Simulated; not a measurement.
Start from SrTiO₃ in the cubic perovskite structure (space group Pm-3m, No. 221; a = 3.936 Å). Axes: x, y, z lie along the cube axes.

Computed with PBE/PAW, no spin-orbit coupling.

A first run, uniaxial strain ε_zz = +1.08 %, gives secant values C11 ≈ 300 GPa and C12 ≈ 96 GPa from its stress. A second run applies uniaxial stress, 8 GPa compression along x.

Task: What does linear elasticity predict for Young's modulus in the second run, and what does the run give?

Result: Linear elasticity: (C11 − C12)(C11 + 2 C12)/(C11 + C12) = 250 GPa. The run gives 310 GPa; any difference comes from nonlinear terms at these strains and numerical noise.

Stability under load was not tested beyond the relaxation. All final runs are without spin polarisation. Many cubic perovskites are stable only at high temperature; tilts and polar distortions were not tested.
